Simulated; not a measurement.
## FeS2: Fe → Ge

Take FeS2 (space group Pnnm, No. 58; a = 4.3675 Å, b = 5.3331 Å, c = 3.3444 Å; non-magnetic) as the base.

Modification: Ge takes the place of Fe on all its sites, then cell and atoms are relaxed.

Method: PBEsol/PAW, no spin-orbit coupling. Γ-centred 9×8×13 mesh, Fermi–Dirac width 0.05 eV, for the changed cell.

```
quantity                                base        changed        shift
-----------------------------  -------------  -------------  -----------
volume per atom                     12.98 Å³       18.77 Å³     +5.79 Å³
density                           5.11 g/cm³     4.03 g/cm³  -1.08 g/cm³
space group                    Pnnm (No. 58)  Pnnm (No. 58)            –
shortest interatomic distance        2.192 Å        2.356 Å     +0.164 Å
band gap                             0.92 eV           zero            –
```

Final structure:

```
GeS2
1.0
    5.50384     0.00000     0.00000
    0.00000     5.91253     0.00000
    0.00000     0.00000     3.46148
Ge S
2 4
Direct
  0.00000   0.00000   0.00000
  0.50000   0.50000   0.50000
  0.25500   0.35468   0.00000
  0.75500   0.14532   0.50000
  0.24500   0.85468   0.50000
  0.74500   0.64532   0.00000
```

Cost of the whole job for the changed cell (relaxation, final SCF and bands): roughly 6 core-minutes.

Stability against distortions was not tested. As relaxed here, GeS2 is a hypothetical phase, not in the database extracts checked. Seeded moments were not kept for the base. The final runs are not spin-polarised. GeS2 changed shape or symmetry markedly on relaxing and may have left the parent's structure type. Gaps under 0.05 eV, about the width of the smearing, are given as zero. A zero or small gap of GeS2 can be the functional's error rather than a property of the material.
